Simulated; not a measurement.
**V: V → Sc**

The reference is V in the bcc (W type) structure (space group Im-3m, No. 229; a = 2.9827 Å).

Perturbation: Sc takes the place of V on all its sites; the structure is relaxed again.

Level of theory: Kohn–Sham DFT with the r2SCAN functional, run with PAW and 500 eV plane waves, without spin-orbit coupling. k-mesh 18×18×18 (Γ-centred); smearing 0.05 eV (Fermi–Dirac), for the changed cell.

| quantity | base | changed | shift |
|---|---|---|---|
| volume per atom | 13.27 Å³ | 25.10 Å³ | +11.835 Å³ |
| density | 6.38 g/cm³ | 2.97 g/cm³ | -3.402 g/cm³ |
| lattice parameter a | 298.3 pm | 368.9 pm | +70.6 pm |
| space group | Im-3m (No. 229) | Im-3m (No. 229) | – |
| shortest interatomic distance | 258.3 pm | 319.5 pm | +61.2 pm |
| band gap | zero | zero | – |

Stability against distortions was not tested. Sc is hcp at room temperature; the bcc form computed here is known as its high-temperature phase. Seeded moments were not kept for the base. The final runs are not spin-polarised. Sc has a high density of states at the Fermi level and may be magnetic at this level.
